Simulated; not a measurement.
Base system: Pb in the fcc (Cu type) structure (space group Fm-3m, No. 225; relaxed with 0.1 eV smearing).

```yaml
crystal:
  lattice:
    - [0.00000, 2.46707, 2.46707]
    - [2.46707, 0.00000, 2.46707]
    - [2.46707, 2.46707, 0.00000]
  atoms:
    - { symbol: Pb, position: [0.00000, 0.00000, 0.00000] }
```

Cartesian axes are those of the cell as printed.

All numbers come from Kohn–Sham DFT with the PBEsol functional, run with PAW and 420 eV plane waves, no spin-orbit coupling.

Modification: an isotropic linear strain of +2.50 %; the atoms relax in the strained cell.

Predict the stress tensor and what it implies for the stiffness.

Stress of the strained cell less that of the base (GPa, compression positive):
```
   -2.9     0.0     0.0
    0.0    -2.9     0.0
    0.0     0.0    -2.9
```

Then B = −ΔP/(ΔV/V₀) with ΔV/V₀ = 0.0769 gives secant stiffness values (nonlinear terms included at this strain): B ≈ 38 GPa.

As a check, the harmonic strain energy −½ V₀ Δσ:ε is 21 meV/atom; the computed energy rise is 23 meV/atom.

Stability against distortions was not tested.
